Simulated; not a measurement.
Start of a relaxation of Cd(S,Se) alloy cell Cd8S5Se3 (wurtzite start), prepared with a machine-learned potential:

```xyz
32
Lattice="8.5535 -0.0001 0.0001 -4.2768 7.4077 -0.0001 0.0002 0.0000 13.9484" Properties=species:S:1:pos:R:3 pbc="T T T"
Cd     0.0014     2.5599     0.0825
Cd     0.0761     2.5143     6.9113
Cd    -2.0626     6.1259     0.0860
Cd    -2.0660     6.2132     7.0064
Cd     4.2752     2.4733     0.1109
Cd     4.1996     2.4287     7.0296
Cd     2.0629     6.1244     0.0815
Cd     2.0637     6.1260     7.0329
Cd     2.1339     1.2302     3.4885
Cd     2.2081     1.1881    10.3997
Cd    -0.0028     4.9385     3.4917
Cd    -0.0031     5.0219    10.4938
Cd     6.4201     1.2334     3.3962
Cd     6.3476     1.1922    10.3974
Cd     4.2791     4.9440     3.4016
Cd     4.2804     4.9445    10.3748
S      0.0129     2.4790     2.6466
Se     0.0028     2.4880     9.5883
S     -2.1242     6.1790     2.6469
S     -2.1338     6.1602     9.5802
S      4.2634     2.4626     2.6582
S      4.2759     2.4821     9.5912
S      2.1240     6.1637     2.6383
S      2.1353     6.1577     9.5982
S      2.1393     1.2193     6.0736
Se     2.1270     1.2243    13.0773
S     -0.0122     4.9474     6.0738
S     -0.0006     4.9413    13.0659
Se     6.4133     1.2326     6.0858
Se     6.4269     1.2254    13.0777
Se     4.2882     4.9458     6.0934
Se     4.2778     4.9547    13.0585
```

Method: PBE (plane waves to 420 eV, PAW). Spin–orbit coupling is left out. Its k-point mesh 4×4×2, Fermi–Dirac width 0.01 eV.

Held fixed: nothing of the cell; free forces relaxed under 0.03 eV/Å.

Question: What does it relax into, and how much energy is released?

Answer: The energy falls by 0.047 eV, and the end has space group P1.

```xyz
32
Lattice="8.5287 0.0002 0.0008 -4.2642 7.3871 0.0004 0.0012 0.0015 13.9049" Properties=species:S:1:pos:R:3 pbc="T T T"
Cd     0.0028     2.5296     0.0693
Cd     0.0579     2.4976     6.8771
Cd    -2.0788     6.1229     0.0894
Cd    -2.0727     6.1870     6.9716
Cd     4.2613     2.4670     0.0830
Cd     4.2088     2.4287     6.9678
Cd     2.0797     6.1204     0.0599
Cd     2.0712     6.1229     7.0003
Cd     2.1335     1.2283     3.4758
Cd     2.1858     1.1978    10.3841
Cd     0.0024     4.9302     3.4995
Cd    -0.0043     4.9856    10.4862
Cd     6.3974     1.2262     3.3828
Cd     6.3442     1.2041    10.3615
Cd     4.2620     4.9298     3.4087
Cd     4.2709     4.9277    10.3391
S      0.0131     2.4808     2.6475
Se     0.0095     2.4853     9.5432
S     -2.1165     6.1550     2.6579
S     -2.1105     6.1513     9.5507
S      4.2525     2.4626     2.6446
S      4.2567     2.4639     9.5380
S      2.1162     6.1407     2.6235
S      2.1139     6.1415     9.5750
S      2.1361     1.2165     6.0614
Se     2.1278     1.2206    13.0544
S     -0.0047     4.9379     6.0742
S     -0.0046     4.9328    13.0693
Se     6.3952     1.2219     6.0543
Se     6.4032     1.2292    13.0430
Se     4.2685     4.9356     6.0869
Se     4.2727     4.9374    13.0225
```
